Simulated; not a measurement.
Start from AlP in the zinc blende structure (space group F-43m, No. 216; a = 5.479 Å).

The change: full substitution Al → In; the structure is relaxed again.

Levels (PAW): r2SCAN (500 eV, no spin-orbit coupling); HSE06+SOC (420 eV, with spin-orbit coupling).

The geometry is relaxed with r2SCAN.

- r2SCAN lowest conduction level above the VBM at special points = Γ 1.03 eV; L 1.80 eV; X 2.04 eV
- r2SCAN valence-band top at Γ = 0.00, 0.00, 0.00 eV

**Question.** How does going to HSE06+SOC change the lowest conduction level above the VBM at special points and valence-band top at Γ?

**Answer.** The lowest conduction level above the VBM at special points goes from Γ 1.03 eV; L 1.80 eV; X 2.04 eV to Γ 1.32 eV; L 2.15 eV; X 2.37 eV; the valence-band top at Γ (three highest Kramers pairs, from the VBM) becomes 0.00, 0.00, -0.12 eV (r2SCAN: 0.00, 0.00, 0.00 eV). The threefold valence maximum splits by Δso ≈ 0.12 eV.

Single points use the geometry relaxed with r2SCAN. Differences between runs with and without spin-orbit coupling are approximate. The levels and masses belong to the bands next to the band gap. No phonon test of stability was made.
